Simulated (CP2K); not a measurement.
A self-consistent single point of Sc (P-1, 2 atoms in the cell) with CP2K.

Computed with CP2K with PBE, GPW, TZVP-MOLOPT-SR-GTH basis, GTH-PBE potentials (GTH_POTENTIALS).

The change in words: atoms moved at random. Reference geometry:
```yaml
crystal:
  lattice:
    - [3.31000, 0.00000, 0.00000]
    - [-1.65500, 2.86654, 0.00000]
    - [0.00000, 0.00000, 5.27000]
  atoms:
    - { symbol: Sc, position: [0.33333, 0.66667, 0.25000] }
    - { symbol: Sc, position: [0.66667, 0.33333, 0.75000] }
```

Reference input (self-consistent single point, DFT PBE, GPW, TZVP-MOLOPT-SR-GTH basis, GTH-PBE potentials (GTH_POTENTIALS)): CUTOFF = 600 Ry; REL_CUTOFF = 50 Ry; SMEAR/METHOD = FERMI_DIRAC; ELECTRONIC_TEMPERATURE = 1160.45 K; KPOINTS/SCHEME = MONKHORST-PACK 11 11 6; GAMMA_CENTERED = T; XC_FUNCTIONAL = PBE; Sc/BASIS_SET = TZVP-MOLOPT-SR-GTH-q11; Sc/POTENTIAL = GTH-PBE-q11; METHOD = GPW; EPS_DEFAULT = 1e-10; NGRIDS = 5. This run's input differs from it in these lines:

```diff
@@ -71,4 +71,4 @@
       SCALED
-      Sc       0.33333333     0.66666667     0.25000000
-      Sc       0.66666667     0.33333333     0.75000000
+      Sc       0.34172700     0.67855400     0.25019800
+      Sc       0.65827300     0.32144600     0.74980200
     &END COORD
```

The program printed (abridged):

```
 SCF WAVEFUNCTION OPTIMIZATION

  Step     Update method      Time    Convergence         Total energy    Change
     1 NoMix/Diag. 0.20E+00      -     1.54000911       -93.8081205173 -9.38E+01
     2 Broy./Diag. 0.20E+00      -     0.00530946       -93.8593433528 -5.12E-02
     3 Broy./Diag. 0.20E+00      -     0.03083853       -93.5577777303  3.02E-01
     4 Broy./Diag. 0.20E+00      -     0.00679609       -93.2532353969  3.05E-01
     5 Broy./Diag. 0.20E+00      -     0.00359495       -93.3373730577 -8.41E-02
     6 Broy./Diag. 0.20E+00      -     0.00042139       -93.3437496215 -6.38E-03
   [... 4 lines left out ...]
    11 Broy./Diag. 0.20E+00      -     0.00001153       -93.3467153836 -3.47E-05
    12 Broy./Diag. 0.20E+00      -     0.00000110       -93.3467041800  1.12E-05
    13 Broy./Diag. 0.20E+00      -     0.00000112       -93.3467149358 -1.08E-05
    14 Broy./Diag. 0.20E+00      -     0.00000055       -93.3467079602  6.98E-06
  *** SCF run converged in    14 steps ***

  Overlap energy of the core charge distribution:               0.00000000000000
  Self energy of the core charge distribution:               -177.31672625786629
  Core Hamiltonian energy:                                     43.33655256182578
  Hartree energy:                                              52.92349314086691
  Exchange-correlation energy:                                -12.28530004871697
  Electronic entropic energy:                                  -0.00472735700206
  Fermi energy:                                                 0.27474955664258

  Total energy:                                               -93.34670796021528
  Total energy (extrapolated to T->0):                        -93.34434428171426

   [... lines left out ...]

 STRESS| Analytical stress tensor [bar]
 STRESS|                        x                   y                   z
 STRESS|      x       -5.20715430260E+03  -9.23491121760E+02   5.84126546346E+00
 STRESS|      y       -9.23491121760E+02   1.96169395231E+03   2.64190801663E+01
 STRESS|      z        5.84126546346E+00   2.64190801663E+01  -1.24581694919E+04
 STRESS| 1/3 Trace                                            -5.23454328075E+03
```

The run converged in 14 iterations. Against the reference run the free energy rises by 1.7 meV/atom, the pressure stays near -0.52 GPa while the xx stress (positive for compression) goes from -0.14 to -0.52 GPa and the largest force goes from 0.000 to 0.097 eV/Å.

The starting cell has typed, rounded lattice constants, without a prior relaxation at this level. For this run, on top of that: atoms moved at random. Values carry the incompleteness of an atom-centred basis.

Cost on one core of a shared machine: roughly 3 min.
